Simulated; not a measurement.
A structure of Ge 3C slid on a shuffle plane off equilibrium:

```xyz
12
Lattice="4.0729 0.0000 0.0000 -2.0365 3.5273 0.0000 0.0000 0.9406 19.9532" Properties=species:S:1:pos:R:3 pbc="T T T"
Ge     0.0000     0.0000     0.0000
Ge     0.0000     0.0000     2.4942
Ge     0.0000     2.3515     3.3255
Ge     0.0000     2.3515     5.8197
Ge     0.0000     4.7030     6.6511
Ge     0.0000     4.7030     9.1452
Ge     0.0000     0.0000     9.9766
Ge     0.0000     0.0000    12.4708
Ge     0.0000     2.3515    13.3021
Ge     0.0000     2.3515    15.7963
Ge     0.0000     4.7030    16.6277
Ge     0.0000     5.6436    19.1218
```

Calculation: PBE (plane waves to 420 eV, PAW). Spin–orbit coupling is left out. Its k-point mesh 12×12×2, Fermi–Dirac width 0.01 eV.

Task: What forces act on the atoms (eV/Å, in the order given)?

Result: 
```
atom     Fx      Fy      Fz
----  -----  ------  ------
Ge1   0.000   0.220   0.044
Ge2   0.000  -0.126   0.054
Ge3   0.000   0.029  -0.012
Ge4   0.000  -0.023   0.028
Ge5   0.000   0.007  -0.021
Ge6   0.000  -0.007   0.021
Ge7   0.000   0.023  -0.028
Ge8   0.000  -0.029   0.012
Ge9   0.000   0.126  -0.054
Ge10  0.000  -0.220  -0.044
Ge11  0.000   0.833   0.481
Ge12  0.000  -0.833  -0.481
```
